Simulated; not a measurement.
Step 1 of the relaxation of Ni vacancy + Ni vacancy + Ni on the Al site in NiAl (Pm-3m), charge 0: positions (Å) and forces (eV/Å). All values below come from PBE, PAW (plane waves to 420 eV). 4×4×4 shifted k-points, no spin polarisation. The relaxation began from host sites. No random moves were made, so the site's symmetry is held.

```
52
Lattice="8.6784 0.0000 0.0000 0.0000 8.6784 0.0000 0.0000 0.0000 8.6784" Properties=species:S:1:pos:R:3:forces:R:3 pbc="T T T"
Ni     1.4464     1.4464     1.4464   -0.3417   -0.3417    0.0000
Al     1.4464     1.4464     4.3392   -0.2439   -0.2439   -0.6953
Al     1.4464     1.4464     7.2320   -0.2439   -0.2439    0.6953
Ni     0.0000     0.0000     5.7856    0.0036    0.0036    0.0000
Al     1.4464     4.3392     1.4464   -0.0181   -0.4176    0.0000
Ni     0.0000     2.8928     0.0000   -0.0768    0.2636   -0.0075
Al     1.4464     4.3392     4.3392   -0.0077   -0.0307   -0.0304
Ni     0.0000     2.8928     2.8928   -0.0768    0.2636    0.0075
Al     1.4464     4.3392     7.2320   -0.0077   -0.0307    0.0304
Ni     0.0000     2.8928     5.7856   -0.0093   -0.0975    0.0000
Al     1.4464     7.2320     1.4464   -0.2394    0.7464    0.0000
Ni     0.0000     5.7856     0.0000   -0.0054   -0.0812    0.0767
Al     1.4464     7.2320     4.3392   -0.1790    0.2361   -0.2434
Ni     0.0000     5.7856     2.8928   -0.0054   -0.0812   -0.0767
Al     1.4464     7.2320     7.2320   -0.1790    0.2361    0.2434
Ni     0.0000     5.7856     5.7856   -0.0252    0.1297    0.0000
Al     4.3392     1.4464     1.4464   -0.4176   -0.0181    0.0000
Ni     2.8928     0.0000     0.0000    0.2636   -0.0768   -0.0075
Al     4.3392     1.4464     4.3392   -0.0307   -0.0077   -0.0304
Ni     2.8928     0.0000     2.8928    0.2636   -0.0768    0.0075
Al     4.3392     1.4464     7.2320   -0.0307   -0.0077    0.0304
Ni     2.8928     0.0000     5.7856   -0.0975   -0.0093    0.0000
Al     4.3392     4.3392     1.4464   -0.0157   -0.0157    0.0000
Ni     2.8928     2.8928     0.0000    0.0242    0.0242   -0.0626
Al     4.3392     4.3392     4.3392   -0.0635   -0.0635   -0.0812
Ni     2.8928     2.8928     2.8928    0.0242    0.0242    0.0626
Al     4.3392     4.3392     7.2320   -0.0635   -0.0635    0.0812
Ni     2.8928     2.8928     5.7856    0.0229    0.0229    0.0000
Al     4.3392     7.2320     1.4464   -0.0493    0.0272    0.0000
Ni     2.8928     5.7856     0.0000   -0.0300    0.0114   -0.0180
Al     4.3392     7.2320     4.3392   -0.0664    0.0638   -0.0554
Ni     2.8928     5.7856     2.8928   -0.0300    0.0114    0.0180
Al     4.3392     7.2320     7.2320   -0.0664    0.0638    0.0554
Ni     2.8928     5.7856     5.7856    0.0333   -0.0563    0.0000
Al     7.2320     1.4464     1.4464    0.7464   -0.2394    0.0000
Ni     5.7856     0.0000     0.0000   -0.0812   -0.0054    0.0767
Al     7.2320     1.4464     4.3392    0.2361   -0.1790   -0.2434
Ni     5.7856     0.0000     2.8928   -0.0812   -0.0054   -0.0767
Al     7.2320     1.4464     7.2320    0.2361   -0.1790    0.2434
Ni     5.7856     0.0000     5.7856    0.1297   -0.0252    0.0000
Al     7.2320     4.3392     1.4464    0.0272   -0.0493    0.0000
Ni     5.7856     2.8928     0.0000    0.0114   -0.0300   -0.0180
Al     7.2320     4.3392     4.3392    0.0638   -0.0664   -0.0554
Ni     5.7856     2.8928     2.8928    0.0114   -0.0300    0.0180
Al     7.2320     4.3392     7.2320    0.0638   -0.0664    0.0554
Ni     5.7856     2.8928     5.7856   -0.0563    0.0333    0.0000
Al     7.2320     7.2320     1.4464    0.1986    0.1986    0.0000
Ni     5.7856     5.7856     0.0000    0.0260    0.0260   -0.0331
Al     7.2320     7.2320     4.3392    0.2295    0.2295   -0.2461
Ni     5.7856     5.7856     2.8928    0.0260    0.0260    0.0331
Al     7.2320     7.2320     7.2320    0.2295    0.2295    0.2461
Ni     5.7856     5.7856     5.7856   -0.0312   -0.0312    0.0000
```

The cell's energy here lies 0.53 eV above the relaxed end, reached after 5 steps.
